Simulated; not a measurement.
A working input for Lu₂ZnO₄ (Fd-3m, 14 atoms in the cell) (DFT, PBE, plane waves, default PAW files):

Input:
```yaml
# Lu2ZnO4
crystal:
  lattice:
    - [0.000000, 4.451775, 4.451775]
    - [4.451775, 0.000000, 4.451775]
    - [4.451775, 4.451775, 0.000000]
  atoms:
    - { symbol: Lu, position_ang: [1.112944, 1.112944, 1.112944] }
    - { symbol: Lu, position_ang: [1.112944, 3.338831, 3.338831] }
    - { symbol: Lu, position_ang: [3.338831, 1.112944, 3.338831] }
    - { symbol: Lu, position_ang: [3.338831, 3.338831, 1.112944] }
    - { symbol: Zn, position_ang: [6.677662, 6.677662, 6.677662] }
    - { symbol: Zn, position_ang: [4.451775, 4.451775, 4.451775] }
    - { symbol: O, position_ang: [3.228427, 3.228427, 3.228427] }
    - { symbol: O, position_ang: [3.228427, 5.675123, 5.675123] }
    - { symbol: O, position_ang: [5.675123, 3.228427, 5.675123] }
    - { symbol: O, position_ang: [5.675123, 5.675123, 3.228427] }
    - { symbol: O, position_ang: [7.901010, 7.901010, 7.901010] }
    - { symbol: O, position_ang: [7.901010, 5.454315, 5.454315] }
    - { symbol: O, position_ang: [5.454315, 7.901010, 5.454315] }
    - { symbol: O, position_ang: [5.454315, 5.454315, 7.901010] }
basis:
  ecutwfc: 30.9 Ry
kpoints:
  mp_grid:
    grid: [5, 5, 5]
hamiltonian:
  xc: pbe
  pseudopotentials:
    kind: paw
scf:
  occupations:
    method: cold
    width: 0.0037 Ry
output:
  forces: true
  eigenvalues: true
  stress: true
```

The run converged in 9 iterations: free energy E − TS (on the zero of these files) -70124.5723 eV; top of the valence band (on the code's own zero) 11.59 eV; gap on the k-point mesh 2.00 eV; pressure 23.09 GPa; largest force (vector length) 2.703 eV/Å. This slip is then made:
```diff
+  convergence:
+    dr2_threshold: 1.0e-02 eV
```

Question: What happens?

Answer: 
A convergence threshold that is too loose. The run converged in 2 iterations without an error; against the sound input the free energy stays essentially unchanged (within 1 meV/atom), the pressure hardly changes (23.09 to 23.07 GPa), the largest force goes from 2.703 to 2.692 eV/Å and the gap on the mesh goes from 2.004 to 1.986 eV.

The starting cell was generated: these elements placed on a structure prototype, without a prior relaxation; it need not be a known phase or ordering of this composition. Spin-orbit coupling is off. In the base run, with a pressure of about 23 GPa the cell is away from its equilibrium volume at this level. In the base run, forces exceed 1 eV/Å. The program's pressure includes its estimate of the finite-basis (Pulay) stress.
